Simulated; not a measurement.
Cell and atoms of liquid or glassy (it is in mid-quench) Hf10Si10O40: The frame is taken from the quench, at a set temperature of 2392 K (mean kinetic temperature of the ramp that ends there 2370 K), run with the CHGNet potential and a short-range wall. O atoms were pushed apart under 1.9 Å during the dynamics, to hinder bonds among them. The volume is set by the preparation, not predicted. It is a model cell: composition and starting density were chosen by hand, and all elements were melted together. The stretch lasted under a few ps.

```yaml
crystal:
  lattice:
    - [9.40660, 0.00000, 0.00000]
    - [0.00000, 9.40660, 0.00000]
    - [0.00000, 0.00000, 9.40660]
  atoms:
    - { symbol: Hf, position: [0.33468, 0.23984, 0.78594] }
    - { symbol: Hf, position: [0.19396, 0.08234, 0.53848] }
    - { symbol: Hf, position: [0.46879, 0.78041, 0.91728] }
    - { symbol: Hf, position: [0.74812, 0.79731, 0.14871] }
    - { symbol: Hf, position: [0.09540, 0.19566, 0.18401] }
    - { symbol: Hf, position: [0.37013, 0.79456, 0.29146] }
    - { symbol: Hf, position: [0.81679, 0.07147, 0.45932] }
    - { symbol: Hf, position: [0.09166, 0.66322, 0.05254] }
    - { symbol: Hf, position: [0.01404, 0.75853, 0.38827] }
    - { symbol: Hf, position: [0.97863, 0.31585, 0.85722] }
    - { symbol: Si, position: [0.54169, 0.68921, 0.62263] }
    - { symbol: Si, position: [0.75440, 0.37448, 0.58804] }
    - { symbol: Si, position: [0.98084, 0.97336, 0.02712] }
    - { symbol: Si, position: [0.40797, 0.42687, 0.23682] }
    - { symbol: Si, position: [0.55783, 0.47023, 0.95679] }
    - { symbol: Si, position: [0.40443, 0.09549, 0.14837] }
    - { symbol: Si, position: [0.52481, 0.03250, 0.69601] }
    - { symbol: Si, position: [0.67744, 0.26816, 0.17280] }
    - { symbol: Si, position: [0.90404, 0.63735, 0.66697] }
    - { symbol: Si, position: [0.39032, 0.45776, 0.54308] }
    - { symbol: O, position: [0.52885, 0.85126, 0.71912] }
    - { symbol: O, position: [0.36274, 0.59329, 0.65768] }
    - { symbol: O, position: [0.80961, 0.93623, 0.99056] }
    - { symbol: O, position: [0.81298, 0.28331, 0.44676] }
    - { symbol: O, position: [0.62904, 0.64541, 0.94179] }
    - { symbol: O, position: [0.52977, 0.14364, 0.81807] }
    - { symbol: O, position: [0.47364, 0.51697, 0.10583] }
    - { symbol: O, position: [0.14530, 0.21274, 0.77055] }
    - { symbol: O, position: [0.89579, 0.64481, 0.13528] }
    - { symbol: O, position: [0.55889, 0.16653, 0.08579] }
    - { symbol: O, position: [0.47169, 0.41398, 0.83777] }
    - { symbol: O, position: [0.29038, 0.15155, 0.04070] }
    - { symbol: O, position: [0.86237, 0.51832, 0.55077] }
    - { symbol: O, position: [0.31231, 0.30644, 0.57712] }
    - { symbol: O, position: [0.01131, 0.73798, 0.57356] }
    - { symbol: O, position: [0.36670, 0.52784, 0.37274] }
    - { symbol: O, position: [0.10176, 0.23076, 0.38040] }
    - { symbol: O, position: [0.80342, 0.83523, 0.35836] }
    - { symbol: O, position: [0.71154, 0.66625, 0.69567] }
    - { symbol: O, position: [0.34673, 0.02607, 0.28593] }
    - { symbol: O, position: [0.17691, 0.65006, 0.22925] }
    - { symbol: O, position: [0.78596, 0.32742, 0.73414] }
    - { symbol: O, position: [0.01624, 0.99281, 0.18952] }
    - { symbol: O, position: [0.57651, 0.45505, 0.56599] }
    - { symbol: O, position: [0.34834, 0.05245, 0.64968] }
    - { symbol: O, position: [0.53383, 0.79039, 0.16590] }
    - { symbol: O, position: [0.81202, 0.18114, 0.21450] }
    - { symbol: O, position: [0.59143, 0.34398, 0.32056] }
    - { symbol: O, position: [0.42362, 0.95415, 0.00106] }
    - { symbol: O, position: [0.09481, 0.86959, 0.93342] }
    - { symbol: O, position: [0.11948, 0.36815, 0.01168] }
    - { symbol: O, position: [0.99973, 0.01856, 0.54323] }
    - { symbol: O, position: [0.97913, 0.56592, 0.82049] }
    - { symbol: O, position: [0.71247, 0.39873, 0.04254] }
    - { symbol: O, position: [0.33114, 0.28470, 0.28162] }
    - { symbol: O, position: [0.19667, 0.87063, 0.43511] }
    - { symbol: O, position: [0.23957, 0.69446, 0.92467] }
    - { symbol: O, position: [0.47933, 0.74012, 0.46886] }
    - { symbol: O, position: [0.62317, 0.09473, 0.56149] }
    - { symbol: O, position: [0.97482, 0.14020, 0.96396] }
```

Level of theory: PBE, scalar-relativistic without spin-orbit coupling (plane waves to 420 eV, PAW). Sampling: the zone centre alone; Fermi-Dirac width 0.1 eV; no spin polarisation.

Question: What static pressure (without the ions' kinetic part) does the frame have on this sampling and cutoff?

Answer: -0.17 GPa

Question: Which atoms bear the largest forces, and how large is the r.m.s. force component?

Answer: Si15 (9.63 eV/Å along [0.72, 0.33, 0.61]), Si12 (9.19 eV/Å along [-0.21, 0.43, -0.88]), Hf2 (8.57 eV/Å along [-0.56, 0.24, -0.79]), Hf1 (7.07 eV/Å along [0.78, 0.27, 0.57]), Hf8 (6.99 eV/Å along [-0.12, -0.19, -0.97]), O42 (6.72 eV/Å along [0.29, -0.36, 0.89]), Si13 (6.60 eV/Å along [-0.10, -0.11, -0.99]), O57 (6.56 eV/Å along [0.98, -0.16, -0.08]). The r.m.s. component is 2.50 eV/Å.
